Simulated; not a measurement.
## (Ca,Cd)F2: Ca$_{3}$CdF$_{8}$

A 24-atom cell of (Ca,Cd)F2 started in the fluorite structure, site fractions Ca 0.750, Cd 0.250, short-range order -0.11 among the nearest mixed sites of the first mixed sublattice (0 is random, a negative value favours unlike neighbours), space group Imma at the end, an ordered arrangement that its symmetry holds.

Level of theory: PBE (plane waves to 420 eV, PAW). No spin–orbit coupling; PBE gaps are too small against experiment. Its k-point mesh 4×4×4, Fermi–Dirac width 0.01 eV.

The volume per atom is 13.91 Å³ and the Ca–F bonds (within 1.22 times the sum of covalent radii) comes out as 2.384 Å on average, from 2.381 to 2.389 (48). The Cd–F bonds (within 1.22 times the sum of covalent radii) comes out as 2.383 Å on average, from 2.381 to 2.386 (16) and the PBE gap over the mesh and listed points off it is 5.07 eV.

```xyz
24
Lattice="0.0029 5.5058 5.5057 5.5058 0.0029 5.5056 5.5084 5.5083 0.0003" Properties=species:S:1:pos:R:3 pbc="T T T"
Ca    -0.0033    -0.0168    -0.0029
Ca     2.7509     2.7373    -0.0027
Cd     2.7498    -0.0156     2.7499
Ca     5.5038     2.7387     2.7500
Cd    -0.0019     2.7361     2.7499
Ca     2.7524     5.4901     2.7500
Ca     2.7512     2.7371     5.5027
Ca     5.5055     5.4914     5.5028
F      1.3730     1.3624     1.3751
F      4.1284     4.1122     1.3709
F      4.1264     1.3628     4.1269
F      6.8818     4.1149     4.1264
F      1.3737     4.1097     4.1260
F      4.1315     6.8707     4.1267
F      4.1288     4.1121     6.8804
F      6.8818     6.8705     6.8767
F      4.1279     4.1166     4.1305
F      6.8832     6.8663     4.1268
F      6.8805     4.1168     6.8773
F      9.6356     6.8689     6.8780
F      4.1276     6.8637     6.8782
F      6.8854     9.6246     6.8776
F      6.8831     6.8669     9.6363
F      9.6362     9.6254     9.6324
```
